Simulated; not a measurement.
BP (R3m), PBE with spin-orbit coupling, rigid bands run with an electronic-structure code: Condition of this run: uniaxial stress along [111] of -28 GPa (compression positive) (the target of the relaxation). band gap 0.85 eV, N_c = 5.33e19 cm⁻³ and N_v = 1.32e19 cm⁻³ at 300 K, direction-averaged conductivity masses of 0.365 mₑ (electrons) and 0.399 mₑ (holes). Under this stress electrons are lighter along [111] than across it, and holes heavier. Take k_BT = 0.02585 eV.

**Question.** What thermal injection velocity √(2k_BT/πm) limits a ballistic channel?

**Answer.** 8.91e6 cm/s for electrons and 8.52e6 cm/s for holes, a ratio of √(m_h/m_e) = 1.05, for dilute carriers and the averaged masses. In a real channel both velocities depend on its direction to [111].

**Question.** Find the intrinsic carrier density and the intrinsic Fermi level.

**Answer.** n_i = √(N_c N_v) exp(−E_g/2k_BT) = 2.65e19 × exp(−16.44) = 1.9e12 cm⁻³. The level lies (k_BT/2) ln(N_v/N_c) = -18 meV from mid-gap (positive towards the conduction band). Each 0.1 eV added to the gap lowers n_i by a factor of 6.9.

**Question.** A film of it is 8 nm thick. Estimate the confinement energies in an infinite well.

**Answer.** ħ²π²/(2m t²) = 0.376 eV·nm²/(m/mₑ × t²) gives 16.1 meV for electrons and 14.7 meV for holes, so the gap would widen to about 0.88 eV. Finite barriers and nonparabolic bands lower this, and with several valleys or bands the heaviest mass along the normal sets the lowest level, not this average.

Rigid, parabolic bands with the computed gap; masses take one relaxation time for all states. Geometry: cell and atoms relaxed with PBEsol.
